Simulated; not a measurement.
Pressure series in BaHfO3

Base system: BaHfO₃ in the cubic perovskite structure (space group Pm-3m, No. 221; a = 4.206 Å).

Cell and atoms are relaxed at each pressure.

Calculations: PBE, PAW, 420 eV (scalar-relativistic without spin-orbit coupling).

```json
[
 {"pressure (GPa)": "-2", "band gap (eV)": "3.59"},
 {"pressure (GPa)": "-1", "band gap (eV)": "3.61"},
 {"pressure (GPa)": "0", "band gap (eV)": "3.62"},
 {"pressure (GPa)": "0.3", "band gap (eV)": "?"},
 {"pressure (GPa)": "0.7", "band gap (eV)": "3.63"},
 {"pressure (GPa)": "1.5", "band gap (eV)": "3.64"},
 {"pressure (GPa)": "5", "band gap (eV)": "3.68"},
 {"pressure (GPa)": "7.5", "band gap (eV)": "3.71"},
 {"pressure (GPa)": "10", "band gap (eV)": "3.74"}
]
```

**Question.** Fit E_g = E₀ + αP + βP² to the rows shown and predict the withheld row.

**Answer.** Least squares on the printed values gives E₀ = 3.62 eV, α = 12.9 meV/GPa, β = -0.11 meV/GPa² (largest residual 0.00 eV); this predicts 3.62 eV, and the run gives 3.63 eV, in agreement.

With Hf present, leaving out spin-orbit coupling can change the band edges. Load acts through the strain it causes; cell and atoms are relaxed under it. Whether these cells are dynamically stable was not tested. Competing high-pressure phases were not computed. The base started in P4mm and relaxed to Pm-3m at this level.
